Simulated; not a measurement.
Start from MoS₂ in the 2H-MoS2 type structure (space group P6_3/mmc, No. 194; a = 3.173 Å, c = 12.437 Å; layered, stacked along the Cartesian z axis).

Perturbation: the layers are restacked (one layer a cell, next layer shifted by a/√3 one way, start R3m; a/√3 is a third of the long diagonal of a hexagonal layer's cell, and shifts in brackets are in units of the in-plane vectors) and relaxed.

Levels (PAW, earlier PAW set): r2SCAN+rVV10 (500 eV, no spin-orbit coupling); HSE06 (420 eV, no SOC).

The geometry is relaxed with r2SCAN+rVV10.

| Quantity | Result |
|---|---|
| r2SCAN+rVV10 band gap | 1.02 eV |

Question: Predict the band gap from HSE06.

Answer: The band gap goes up by 0.40 eV to 1.42 eV.

Single points use the geometry relaxed with r2SCAN+rVV10. The hybrid gap comes from the SCF mesh plus the semilocal run's edge points and a few special points and is an upper bound. Stability against distortions was not tested.
